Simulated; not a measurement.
A working input for LiNbO2 (P6_3/mmc, 8 atoms in the cell) (DFT, LDA (PW92), plane waves, default PAW files made with PBE):

Input:
```yaml
# LiNbO2
crystal:
  lattice:
    - [2.92100000, 0.00000000, 0.00000000]
    - [-1.46050000, 2.52966000, 0.00000000]
    - [0.00000000, 0.00000000, 10.45900000]
  atoms:
    - { symbol: Li, position_ang: [0.00000000, 0.00000000, 0.00000000] }
    - { symbol: Li, position_ang: [0.00000000, 0.00000000, 5.22950000] }
    - { symbol: Nb, position_ang: [-0.00000146, 1.68644084, 7.84425000] }
    - { symbol: Nb, position_ang: [1.46050146, 0.84321916, 2.61475000] }
    - { symbol: O, position_ang: [-0.00000146, 1.68644084, 1.34398150] }
    - { symbol: O, position_ang: [1.46050146, 0.84321916, 6.57348150] }
    - { symbol: O, position_ang: [-0.00000146, 1.68644084, 3.88551850] }
    - { symbol: O, position_ang: [1.46050146, 0.84321916, 9.11501850] }
kpoints:
  mp_grid: { grid: [10, 10, 3] }
hamiltonian:
  xc: lda
  pseudopotentials: { kind: paw }
scf:
  occupations: { method: gaussian, width: 0.1 }
output:
  forces: true
  eigenvalues: true
  stress: true
```

The run converged in 6 iterations: free energy E − TS (on the zero of these files) -11519.6799 eV; top of the valence band (on the code's own zero) 13.44 eV; gap on the k-point mesh 1.61 eV; pressure -5.72 GPa; largest force (vector length) 0.719 eV/Å. Each of these slips is then made, one at a time:

(1) The atoms keep their fractional coordinates, so their `position_ang` values (not shown) are stretched along with the lattice:
```diff
-    - [2.92100000, 0.00000000, 0.00000000]
-    - [-1.46050000, 2.52966000, 0.00000000]
-    - [0.00000000, 0.00000000, 10.45900000]
+    - [5.51989000, 0.00000000, 0.00000000]
+    - [-2.75994500, 4.78036500, 0.00000000]
+    - [0.00000000, 0.00000000, 19.76464600]
```

(2)
```diff
-    - { symbol: Li, position_ang: [0.00000000, 0.00000000, 0.00000000] }
+    - { element: Li, position_ang: [0.00000000, 0.00000000, 0.00000000] }
```

(3)
```diff
+  convergence: { dr2_threshold: 1.0e-02 eV }
```

### Question
Predict the outcome of each change.

### Answer

(1) Cell lengths in the wrong unit (bohr against Å). The run, without spin polarisation, converged in 11 iterations without an error; against the sound input the free energy goes up by 6.24 eV/atom, the pressure goes from -5.72 to -5.22 GPa and the largest force moves little (0.719 to 0.714 eV/Å).

(2) A keyword that the program does not know. The program stopped before any SCF iteration.
```
Error: YAML parse error: error: line 8 column 9: unknown field `element`, expected one of symbol, position, position_ang, spin, spin_axis, wyckoff
  --> <input>:8:9
   |
 6 |     - [0.00000000, 0.00000000, 10.45900000]
 7 |   atoms:
 8 |     - { element: Li, position_ang: [0.00000000, 0.00000000, 0.00000000] }
   |         ^ unknown field `element` [...]
```

(3) A convergence threshold that is too loose. The run converged in 6 iterations, and against the sound input the free energy hardly moves (within 1 meV/atom), the pressure stays at -5.72 GPa, the largest force stays at 0.719 eV/Å and the gap on the mesh stays at 1.605 eV. The full log also holds (shortened here): “iter 3 did not close the SCF: its close was put off for the readings that it lacked (scf_convergence_deferred on its scf_iter line)” and “iter 4 did not close the SCF: its close was put off for the readings that it lacked (scf_convergence_deferred on its scf_iter line)”.

The starting cell comes from a database of published, mostly measured structures (it also holds non-ambient and calculated ones), without a prior relaxation at this level. In the base run, with a pressure of about -6 GPa the cell is away from its equilibrium volume at this level. The program's pressure includes its estimate of the finite-basis (Pulay) stress.

Left out of this page: 3 runs of the series outside the window shown, repeating another row's setting, or not comparable.
